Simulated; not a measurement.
## What uniaxial strain ε_xx = +2.00 % does to Be

Start from Be in the hcp (Mg type) structure (space group P6_3/mmc, No. 194; a = 2.263 Å, c = 3.566 Å; relaxed with 0.1 eV smearing). Axes: x lies along a and z along c of the hexagonal cell.

One thing is altered: uniaxial strain ε_xx = +2.00 %, all other strain components held at zero, atoms relaxed at fixed cell.

All numbers come from PBE (plane waves to 420 eV, PAW, no spin-orbit coupling). Γ-centred 29×29×16 mesh, Fermi–Dirac width 0.1 eV.

The volume per atom increases by 0.158 Å³, from 7.91 Å³ to 8.06 Å³ and the space group changes from P6_3/mmc (No. 194) to Cmcm (No. 63). The shortest interatomic distance grows by 0.007 Å to 2.218 Å and the energy goes up by 2.9 meV/atom. The pressure (mean of the normal stresses, compression positive) goes from zero to -2.2 GPa and the band gap is still zero. The stress (xx, yy, zz, yz, xz, xy; compression positive) amounts to (-5.7, -0.7, -0.4, 0.0, 0.0, 0.0) GPa.

Final structure:

```yaml
crystal:
  lattice:
    - [2.30799, 0.00000, 0.00000]
    - [-1.15400, 1.95959, 0.00000]
    - [0.00000, 0.00000, 3.56641]
  atoms:
    - { symbol: Be, position: [0.66825, 0.33651, 0.75000] }
    - { symbol: Be, position: [0.33175, 0.66349, 0.25000] }
```

Whether these cells are dynamically stable was not tested.

The program is a code for electronic structure.
